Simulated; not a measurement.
Start of a relaxation of fluorite-type CoSi2 (0 0 1) on Si0.75Ge0.25, ordered (0 0 1), B on 2 of 2 substrate sites at each interface (film strained to the substrate, faces as cut), prepared with a machine-learned potential:

```yaml
crystal:
  lattice:
    - [5.53257, 0.00000, 0.04874]
    - [0.00000, 5.53278, -0.01205]
    - [-2.50513, -0.07490, 23.90588]
  atoms:
    - { symbol: Ge, position: [0.13413, 0.97703, 0.10592] }
    - { symbol: Si, position: [0.63511, 0.47470, 0.10536] }
    - { symbol: B, position: [0.58936, 0.16882, 0.06024] }
    - { symbol: B, position: [0.09702, 0.66994, 0.05817] }
    - { symbol: Si, position: [0.24358, 0.31468, 0.04279] }
    - { symbol: Si, position: [0.74227, 0.80920, 0.04445] }
    - { symbol: Ge, position: [0.20671, 0.99020, 0.34124] }
    - { symbol: Si, position: [0.70629, 0.49034, 0.33944] }
    - { symbol: Si, position: [0.90231, 0.23518, 0.16713] }
    - { symbol: Si, position: [0.40251, 0.70773, 0.16621] }
    - { symbol: Ge, position: [0.66357, 0.98271, 0.22352] }
    - { symbol: Si, position: [0.16681, 0.48346, 0.22500] }
    - { symbol: Si, position: [0.43618, 0.24032, 0.28214] }
    - { symbol: Si, position: [0.93682, 0.73189, 0.28192] }
    - { symbol: B, position: [0.30006, 0.00435, 0.56098] }
    - { symbol: B, position: [0.88060, 0.58127, 0.57194] }
    - { symbol: Si, position: [0.97488, 0.25309, 0.39824] }
    - { symbol: Si, position: [0.48278, 0.73059, 0.39833] }
    - { symbol: Ge, position: [0.74839, 0.99844, 0.45677] }
    - { symbol: Si, position: [0.25032, 0.49418, 0.45625] }
    - { symbol: Si, position: [0.48599, 0.21913, 0.51343] }
    - { symbol: Si, position: [0.05075, 0.76489, 0.51355] }
    - { symbol: Co, position: [0.94104, 0.57226, 0.77063] }
    - { symbol: Co, position: [0.43384, 0.06573, 0.77085] }
    - { symbol: Co, position: [0.40449, 0.55078, 0.66268] }
    - { symbol: Co, position: [0.88118, 0.07286, 0.66233] }
    - { symbol: Co, position: [0.00835, 0.57740, 0.98170] }
    - { symbol: Co, position: [0.50753, 0.07651, 0.98320] }
    - { symbol: Co, position: [0.47464, 0.57228, 0.87696] }
    - { symbol: Co, position: [0.97081, 0.07499, 0.87702] }
    - { symbol: Si, position: [0.17080, 0.81538, 0.71951] }
    - { symbol: Si, position: [0.66880, 0.31606, 0.71879] }
    - { symbol: Si, position: [0.66857, 0.82065, 0.71804] }
    - { symbol: Si, position: [0.17121, 0.31717, 0.71774] }
    - { symbol: Si, position: [0.61886, 0.80901, 0.60964] }
    - { symbol: Si, position: [0.12023, 0.30664, 0.60973] }
    - { symbol: Si, position: [0.12398, 0.80954, 0.61821] }
    - { symbol: Si, position: [0.65362, 0.34586, 0.60601] }
    - { symbol: Si, position: [0.23825, 0.82181, 0.93511] }
    - { symbol: Si, position: [0.73609, 0.32131, 0.93599] }
    - { symbol: Si, position: [0.73898, 0.82584, 0.93427] }
    - { symbol: Si, position: [0.24012, 0.32357, 0.93343] }
    - { symbol: Si, position: [0.70744, 0.81847, 0.82568] }
    - { symbol: Si, position: [0.20564, 0.31830, 0.82558] }
    - { symbol: Si, position: [0.20403, 0.82223, 0.82720] }
    - { symbol: Si, position: [0.70451, 0.32317, 0.82551] }
```

Calculation: PBE (plane waves to 420 eV, PAW). No spin–orbit coupling; the runs are not spin-polarised. Its k-point mesh 5×5×1, Fermi–Dirac width 0.05 eV.

Held fixed: cell quantities a, b, gamma; free forces relaxed under 0.04 eV/Å.

### Question
What does it relax into, and how much energy is released?

### Answer
The energy falls by 2.896 eV, and the end has space group P1.

```yaml
crystal:
  lattice:
    - [5.52286, -0.00059, 0.33122]
    - [-0.00162, 5.53268, 0.03497]
    - [-1.27355, 0.12736, 23.15654]
  atoms:
    - { symbol: Ge, position: [0.25113, 0.93481, 0.10410] }
    - { symbol: Si, position: [0.76241, 0.44507, 0.09861] }
    - { symbol: B, position: [0.60122, 0.27289, 0.03669] }
    - { symbol: B, position: [0.09954, 0.77589, 0.03499] }
    - { symbol: Si, position: [0.21471, 0.39434, 0.05092] }
    - { symbol: Si, position: [0.71069, 0.89124, 0.05025] }
    - { symbol: Ge, position: [0.33022, 0.00441, 0.33494] }
    - { symbol: Si, position: [0.83298, 0.50966, 0.33222] }
    - { symbol: Si, position: [0.08856, 0.28667, 0.15285] }
    - { symbol: Si, position: [0.59519, 0.76100, 0.15375] }
    - { symbol: Ge, position: [0.83795, 0.01993, 0.21409] }
    - { symbol: Si, position: [0.33945, 0.51641, 0.21427] }
    - { symbol: Si, position: [0.57983, 0.26511, 0.27458] }
    - { symbol: Si, position: [0.08573, 0.75573, 0.27323] }
    - { symbol: B, position: [0.32152, 0.97925, 0.55505] }
    - { symbol: B, position: [0.91712, 0.57787, 0.57134] }
    - { symbol: Si, position: [0.07664, 0.26453, 0.39287] }
    - { symbol: Si, position: [0.58845, 0.74809, 0.39362] }
    - { symbol: Ge, position: [0.82522, 0.01204, 0.45404] }
    - { symbol: Si, position: [0.33298, 0.49978, 0.45123] }
    - { symbol: Si, position: [0.53056, 0.21970, 0.51424] }
    - { symbol: Si, position: [0.09665, 0.75771, 0.50799] }
    - { symbol: Co, position: [0.85396, 0.54490, 0.77622] }
    - { symbol: Co, position: [0.35361, 0.04358, 0.77661] }
    - { symbol: Co, position: [0.36724, 0.53821, 0.66310] }
    - { symbol: Co, position: [0.84927, 0.05694, 0.66301] }
    - { symbol: Co, position: [0.85595, 0.54002, 0.00443] }
    - { symbol: Co, position: [0.35544, 0.04051, 0.00455] }
    - { symbol: Co, position: [0.35337, 0.53909, 0.88946] }
    - { symbol: Co, position: [0.85340, 0.03910, 0.88937] }
    - { symbol: Si, position: [0.10756, 0.79679, 0.72250] }
    - { symbol: Si, position: [0.60683, 0.29443, 0.72181] }
    - { symbol: Si, position: [0.60558, 0.79833, 0.71932] }
    - { symbol: Si, position: [0.10569, 0.29689, 0.71944] }
    - { symbol: Si, position: [0.60820, 0.80458, 0.60723] }
    - { symbol: Si, position: [0.12400, 0.28726, 0.60752] }
    - { symbol: Si, position: [0.11647, 0.81258, 0.61701] }
    - { symbol: Si, position: [0.65998, 0.34905, 0.60598] }
    - { symbol: Si, position: [0.11109, 0.79584, 0.94391] }
    - { symbol: Si, position: [0.60990, 0.29355, 0.94444] }
    - { symbol: Si, position: [0.59851, 0.78478, 0.94364] }
    - { symbol: Si, position: [0.09915, 0.28414, 0.94366] }
    - { symbol: Si, position: [0.60425, 0.79265, 0.83234] }
    - { symbol: Si, position: [0.10401, 0.29303, 0.83233] }
    - { symbol: Si, position: [0.10333, 0.79055, 0.83281] }
    - { symbol: Si, position: [0.60388, 0.29108, 0.83232] }
```
